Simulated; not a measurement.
**Effect of biaxial strain +0.42 %, plane normal [111], relaxed out of plane on Li2Se**

The reference is Li2Se in the anti-fluorite structure (space group Fm-3m, No. 225; a = 6.006 Å). Axes: x, y, z lie along the cube axes.

The change: tensile biaxial strain of 0.42 % in the plane normal to [111], as in epitaxy on a mismatched substrate; the out-of-plane cell vector and the atoms relax.

Method: PBE, no spin-orbit coupling. Settings: 10×10×10 k-points, 0.05 eV Fermi–Dirac smearing.

```json
[
 {"quantity": "volume per atom", "base": "18.06 Å³", "changed": "18.17 Å³", "shift": "+0.117 Å³"},
 {"quantity": "space group", "base": "Fm-3m (No. 225)", "changed": "R-3m (No. 166)", "shift": "–"},
 {"quantity": "shortest interatomic distance", "base": "4.915 bohr", "changed": "4.910 bohr", "shift": "-0.005 bohr"},
 {"quantity": "energy relative to the base (free energy F)", "base": "0 meV/atom", "changed": "+0.2 meV/atom", "shift": "+0.2 meV/atom"},
 {"quantity": "band gap", "base": "2.98 eV", "changed": "2.97 eV", "shift": "-0.01 eV"},
 {"quantity": "gap character", "base": "–", "changed": "indirect, Γ → F", "shift": "–"},
 {"quantity": "smallest direct gap", "base": "3.38 eV", "changed": "3.33 eV", "shift": "-0.043 eV"},
 {"quantity": "electron mass", "base": "0.63 mₑ along k, 0.32 mₑ across (at X)", "changed": "0.63 mₑ along k, 0.32 mₑ across (at X)", "shift": "–"},
 {"quantity": "hole mass", "base": "–", "changed": "0.24 mₑ out of plane, 1.9 mₑ in plane (at Γ)", "shift": "–"},
 {"quantity": "valence-band top at Γ (three highest levels, from the VBM)", "base": "0.00, 0.00, 0.00 eV", "changed": "0.00, -0.02, -0.02 eV", "shift": "–"},
 {"quantity": "valley order (the lowest conduction-band minima on the path, energy above the VBM, named in the base's zone)", "base": "X along ⟨100⟩ 2.98 eV; Γ 3.38 eV", "changed": "X along [001] 2.97 eV; Γ 3.33 eV", "shift": "–"},
 {"quantity": "out-of-plane strain", "base": "–", "changed": "-0.19 %", "shift": "–"},
 {"quantity": "mean in-plane stress (compression positive)", "base": "–", "changed": "-0.3 GPa", "shift": "–"}
]
```

Final structure (turned so that z lies along the plane normal):

```
CELL_PARAMETERS angstrom
      4.26493     0.00000     0.00000
      2.13247     3.69354     0.00000
      2.13247    -1.23118     3.46106
ATOMIC_POSITIONS crystal
  Li 0.49950 0.25025 0.75075
  Li 0.50050 0.74975 0.24925
  Se 0.00000 0.00000 0.00000
```

Masses are band curvatures over ±0.01 Å⁻¹ around the edge. Along k means along the line from Γ to the band edge. No phonon test of stability was made. Labels are those of the standard path for the cell's own space group.
